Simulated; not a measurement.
NaH (rock salt), cell Na32H32, at 300 K and a fixed volume of 14.53 Å³/atom (total pressure 0.5 GPa in the classical run, on this k-sampling), with masses H 2.014 u (other elements natural). Method: PBE (plane waves, PAW). k-points: Γ only. The nuclei were sampled twice by Langevin dynamics: as classical particles (3.0 ps), and as quantum particles by path-integral MD with a ring of 6 beads (1.2 ps). The classical run's thermal shifts were scaled from its mean of 302 K to the target. k_BT = 25.9 meV.

| quantity | classical nuclei | quantum nuclei |
|---|---|---|
| kinetic energy of the nuclei (meV/atom) | 39 | ? |
| potential energy above the static lattice (meV/atom) | 38 ± 1 | ? |
| pressure above the static lattice's (GPa) | ? | ? |
| U_iso of H (mean-square displacement along one axis) | 0.019 Å² | ? |
| H-Na bond: mean and spread (Å) | 2.453, 0.176 | 2.455, 0.187 |
| shift of the gap at the cell's Γ point from the static lattice (meV) | ? | -390 |

Question: Some entries are withheld; supply them.

Answer: 
- kinetic energy of the nuclei (meV/atom), quantum nuclei: 48
- potential energy above the static lattice (meV/atom), quantum nuclei: 46
- pressure above the static lattice's (GPa), classical nuclei: 1.06 ± 0.02
- pressure above the static lattice's (GPa), quantum nuclei: 1.24 ± 0.02
- U_iso of H (mean-square displacement along one axis), quantum nuclei: 0.024 Å²
- shift of the gap at the cell's Γ point from the static lattice (meV), classical nuclei: -310
